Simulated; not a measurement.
Consider the energy of the reaction as written. Reaction: 1/2 cell B + 1/2 N2 (gas) → cell A. The sign is products less reactants.

Cell A: a slab of Co (hcp, P6₃/mmc) cut along (0001), 9 atoms, hexagonal cell of 2.49 Å (5.4 Å²), symmetry P-6m2 within 0.02 Å, 14.4 Å thick under 16 Å of vacuum, in-plane vectors held at the crystal's; planes from bottom to top: N | Co × 7 | N; added, foreign or displaced atoms, above the top plane and below the bottom plane: two times N bound to 3 Co at 1.78 Å; spin state with PBE: parallel moments, net moment 8.9 μB a cell, k-point mesh 21×21×1.
```yaml
crystal:
  lattice:
    - [2.49334, 0.00000, 0.00000]
    - [1.24667, 2.15929, 0.00000]
    - [0.00000, 0.00000, 30.55389]
  atoms:
    - { symbol: Co, position: [0.00000, 0.00000, 0.29865] }
    - { symbol: Co, position: [0.66667, 0.66667, 0.36845] }
    - { symbol: Co, position: [0.00000, 0.00000, 0.43386] }
    - { symbol: Co, position: [0.66667, 0.66667, 0.50000] }
    - { symbol: Co, position: [0.00000, 0.00000, 0.56614] }
    - { symbol: Co, position: [0.66667, 0.66667, 0.63155] }
    - { symbol: Co, position: [0.00000, 0.00000, 0.70135] }
    - { symbol: N, position: [0.66667, 0.66667, 0.73552] }
    - { symbol: N, position: [0.66667, 0.66667, 0.26448] }
```

Cell B: a slab of Co (hcp, P6₃/mmc) cut along (0001), 16 atoms, oblique cell of 4.99 × 2.49 Å (10.8 Å²), symmetry Pmm2 within 0.02 Å, 14.2 Å thick under 16 Å of vacuum, in-plane vectors held at the crystal's; planes from bottom to top: N | Co2 × 7 | N; added, foreign or displaced atoms, above the top plane and below the bottom plane: two times N bound to 3 Co at 1.74–1.77 Å; spin state with PBE: parallel moments, net moment 19.0 μB a cell, k-point mesh 11×21×1.
```yaml
crystal:
  lattice:
    - [4.98667, 0.00000, 0.00000]
    - [1.24667, 2.15929, 0.00000]
    - [0.00000, 0.00000, 30.55389]
  atoms:
    - { symbol: Co, position: [0.99388, 0.00613, 0.30244] }
    - { symbol: Co, position: [0.83704, 0.66297, 0.36768] }
    - { symbol: Co, position: [0.00341, 0.99656, 0.43399] }
    - { symbol: Co, position: [0.83741, 0.66261, 0.50000] }
    - { symbol: Co, position: [0.00341, 0.99656, 0.56601] }
    - { symbol: Co, position: [0.83704, 0.66297, 0.63232] }
    - { symbol: Co, position: [0.99388, 0.00613, 0.69756] }
    - { symbol: Co, position: [0.50420, 0.99581, 0.29957] }
    - { symbol: Co, position: [0.33812, 0.66188, 0.36839] }
    - { symbol: Co, position: [0.50427, 0.99569, 0.43375] }
    - { symbol: Co, position: [0.33660, 0.66341, 0.50000] }
    - { symbol: Co, position: [0.50427, 0.99569, 0.56625] }
    - { symbol: Co, position: [0.33812, 0.66188, 0.63161] }
    - { symbol: Co, position: [0.50420, 0.99581, 0.70043] }
    - { symbol: N, position: [0.31540, 0.68461, 0.73168] }
    - { symbol: N, position: [0.31540, 0.68461, 0.26832] }
```

Reference: an isolated N2 molecule (singlet) in a box of 11 × 11 × 13 Å.

All numbers come from an electronic-structure code, plane waves with PAW, the program's default PAW set, cutoff 420 eV. The structures are at rest with PBE, within the held lattices. Neutral cells; Fermi-Dirac smearing of at most 0.10 eV in the solids, energies taken to zero width. A dispersion term (D3(BJ), or D4 for r2SCAN) was computed beside these levels and is taken off wherever the name lacks it. Space groups of crystals are read within 0.01 Å. No zero-point or thermal terms. The structures are the rest points that the relaxations reached, not proven lowest. The d electrons get no Hubbard U. Spin states are those reached from the starting moments, not proven ground states. Values are for these cell sizes. The cells' k-point meshes differ in density, so the last digit is unsettled. Cell A has symmetry P-6m2 within 0.02 Å and got no random move, so less symmetric positions, which may lie lower, weren't tried. Cell B has symmetry Pmm2 within 0.02 Å and got no random move, so less symmetric positions, which may lie lower, weren't tried.

Task: Estimate the value that PBE returns for this input.

Result: 1.76 eV, for 1/2 cell B + 1/2 N2 (gas) → cell A.
